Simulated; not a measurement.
Surface: C(111) 1x1 surface, 12 top atoms, 3 bilayers, bottom bilayer H-capped and fixed, every top atom capped by H; cell 7.5 x 8.7 Å; H removed to leave two neighbouring bare sites; about 5 Å thick over the host's atoms, 36 atoms held. Calculation: PBE-D3(BJ) (plane waves to 420 eV, PAW). k mesh 2 x 1 x 1. Some slab states were started with spin and the others were run without it. Results hold for this slab, coverage and mesh. All energies are electronic energies at 0 K, without vibrations. Each state was relaxed from one prepared geometry.

One GeH4 a cell is brought to C(111):H with two neighbouring bare sites. Relaxed result near the molecule:

| atom | x (Å) | y (Å) | z (Å) |
|---|---|---|---|
| C(0) | -0.006 | -0.010 | 6.708 |
| C(1) | 1.258 | 2.175 | 6.761 |
| C(2) | 1.258 | 0.723 | 6.242 |
| C(3) | 0.000 | 2.903 | 6.242 |
| H(14) | -0.023 | -0.034 | 7.813 |
| C(15) | -0.003 | 4.361 | 6.708 |
| C(16) | 1.258 | 6.532 | 6.706 |
| C(17) | 1.258 | 5.083 | 6.218 |
| H(29) | -0.014 | 4.388 | 7.813 |
| H(30) | 1.258 | 6.534 | 7.814 |
| C(31) | 2.521 | -0.011 | 6.707 |
| C(32) | 3.781 | 2.174 | 6.706 |
| C(34) | 2.515 | 2.903 | 6.241 |
| H(45) | 2.538 | -0.035 | 7.812 |
| H(46) | 3.812 | 2.172 | 7.811 |
| C(47) | 2.518 | 4.362 | 6.707 |
| C(48) | 3.774 | 6.531 | 6.705 |
| C(49) | 3.775 | 5.082 | 6.216 |
| H(61) | 3.771 | 6.530 | 7.813 |
| C(63) | -1.266 | 2.174 | 6.706 |
| H(77) | -1.298 | 2.173 | 7.810 |
| C(78) | 5.030 | 4.353 | 6.705 |
| H(92) | 5.031 | 4.351 | 7.813 |
| Ge(a0) | 1.259 | 2.175 | 8.815 |
| H(a1) | 2.530 | 4.388 | 7.812 |
| H(a2) | 1.289 | 0.754 | 9.412 |
| H(a3) | 0.016 | 2.860 | 9.414 |
| H(a4) | 2.475 | 2.909 | 9.413 |

Q: What is the energy change on arrival against the free GeH4 and the slab before, and how much of it is dispersion?

A: -3.66 eV (negative: bound); the D3 term gives -0.51 eV of it. Bonds to the surface: C(1)-Ge(a0) 2.05 Å, C(47)-H(a1) 1.10 Å. A bond of the molecule or of the site has already stretched, broken or formed on arrival.
